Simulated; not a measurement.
Results of PBEsol (PAW) for SrSnO3 (model structure, started from the tetragonal perovskite type, Pm-3m, No. 221, 5 atoms in the cell).

Run with plane-wave cutoff 500 eV, 10×10×10 k mesh, Fermi–Dirac smearing 0.05 eV, scalar-relativistic PAW data made under PBE.

Cell (relaxed at this level):

```cif
data_O3SnSr
_chemical_formula_sum 'Sn1 Sr1 O3'
_space_group_name_H-M_alt 'Pm-3m'
_space_group_IT_number 221
_space_group_name_Hall '-P 4 2 3'
_cell_length_a 4.05883
_cell_length_b 4.05883
_cell_length_c 4.05883
_cell_angle_alpha 90.000
_cell_angle_beta 90.000
_cell_angle_gamma 90.000
loop_
_atom_site_label
_atom_site_type_symbol
_atom_site_symmetry_multiplicity
_atom_site_Wyckoff_symbol
_atom_site_fract_x
_atom_site_fract_y
_atom_site_fract_z
_atom_site_occupancy
Sn1 Sn 1 b 0.50000 0.50000 0.50000 1
Sr1 Sr 1 a 0.00000 0.00000 0.00000 1
O1 O 3 c 0.00000 0.50000 0.50000 1
```

Question: Estimate the band gap that the calculation returns.

Answer: 
- band gap: 1.37 eV (on the SCF k mesh)

Note: the relaxation could raise the start's symmetry but not lower it, so the cell can be a saddle point.

Spin–orbit coupling is not included.

Computed values are for the static lattice.

It cost very roughly 5 core-minutes of CPU time.

A model structure was made by putting elements into a prototype or built by hand; it is no filed structure, need not be a known phase, and can be a saddle point held by its symmetry.
